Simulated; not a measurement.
Start from AlN in the wurtzite structure (space group P6_3mc, No. 186; a = 3.1302 Å, c = 5.0180 Å). Axes: x lies along a and z along c of the hexagonal cell.

Level of theory: PBE/PAW, no SOC.

Before the change:

```
Property                              Result
---------------------  ---------------------
Valence-band top at Γ  0.00, -0.20, -0.20 eV
Band gap                             4.03 eV
```

Modification: the cell is stretched by 2.40 % along x with no lateral relaxation; the atoms relax in the strained cell.

Q: What does the calculation give for the valence-band top at Γ after the change?

A: The valence-band top at Γ (three highest levels, from the VBM) becomes 0.00, -0.21, -0.35 eV (base: 0.00, -0.20, -0.20 eV).

Q: How does this affect the stress?

A: The stress (xx, yy, zz, yz, xz, xy; compression positive) amounts to (-8.45, -2.90, -2.20, 0.00, 0.00, 0.00) GPa.

Q: How does this affect the band gap?

A: The band gap falls by 0.26 eV, from 4.03 eV to 3.77 eV.

Q: Estimate the effect on the largest internal atomic displacement.

A: The largest internal atomic displacement is 0.013 Å.

No phonon test of stability was made.
